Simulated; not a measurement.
Start of a relaxation of (MgTe)6/(CdTe)6 zinc blende (111) superlattice on InSb (MgTe held in this type, which need not be the stable form):

```
CELL_PARAMETERS angstrom
      4.69247     0.00000     0.00000
     -2.34624     4.06380     0.00000
      0.00000     0.00000    45.19527
ATOMIC_POSITIONS crystal
  Mg 0.00000 0.00000 0.00000
  Te 0.00000 0.00000 0.06160
  Mg 0.33333 0.66667 0.08214
  Te 0.33333 0.66667 0.14374
  Mg 0.66667 0.33333 0.16428
  Te 0.66667 0.33333 0.22588
  Mg 0.00000 0.00000 0.24641
  Te 0.00000 0.00000 0.30802
  Mg 0.33333 0.66667 0.32855
  Te 0.33333 0.66667 0.39016
  Mg 0.66667 0.33333 0.41069
  Te 0.66667 0.33333 0.47229
  Cd 0.00000 0.00000 0.49343
  Te 0.00000 0.00000 0.55682
  Cd 0.33333 0.66667 0.57796
  Te 0.33333 0.66667 0.64135
  Cd 0.66667 0.33333 0.66248
  Te 0.66667 0.33333 0.72588
  Cd 0.00000 0.00000 0.74701
  Te 0.00000 0.00000 0.81041
  Cd 0.33333 0.66667 0.83154
  Te 0.33333 0.66667 0.89494
  Cd 0.66667 0.33333 0.91607
  Te 0.66667 0.33333 0.97947
```

The numbers are results of PBE (plane waves to 420 eV, PAW), not measurements. No spin–orbit coupling. Its k-point mesh 6×6×1, Fermi–Dirac width 0.01 eV.

Held fixed: cell quantities a, b, angles; free forces relaxed under 0.02 eV/Å.

### Question
What does it relax into, and how much energy is released?

### Answer
The energy falls by 0.026 eV, and the end has space group P3m1, which the start had and the run cannot lower.

```
CELL_PARAMETERS angstrom
      4.69247     0.00000     0.00000
     -2.34624     4.06380     0.00000
      0.00000     0.00000    45.05786
ATOMIC_POSITIONS crystal
  Mg 0.00000 0.00000 0.99923
  Te 0.00000 0.00000 0.06194
  Mg 0.33333 0.66667 0.08145
  Te 0.33333 0.66667 0.14408
  Mg 0.66667 0.33333 0.16357
  Te 0.66667 0.33333 0.22619
  Mg 0.00000 0.00000 0.24569
  Te 0.00000 0.00000 0.30831
  Mg 0.33333 0.66667 0.32782
  Te 0.33333 0.66667 0.39045
  Mg 0.66667 0.33333 0.40981
  Te 0.66667 0.33333 0.47239
  Cd 0.00000 0.00000 0.49346
  Te 0.00000 0.00000 0.55698
  Cd 0.33333 0.66667 0.57794
  Te 0.33333 0.66667 0.64156
  Cd 0.66667 0.33333 0.66255
  Te 0.66667 0.33333 0.72617
  Cd 0.00000 0.00000 0.74715
  Te 0.00000 0.00000 0.81077
  Cd 0.33333 0.66667 0.83174
  Te 0.33333 0.66667 0.89535
  Cd 0.66667 0.33333 0.91642
  Te 0.66667 0.33333 0.98009
```
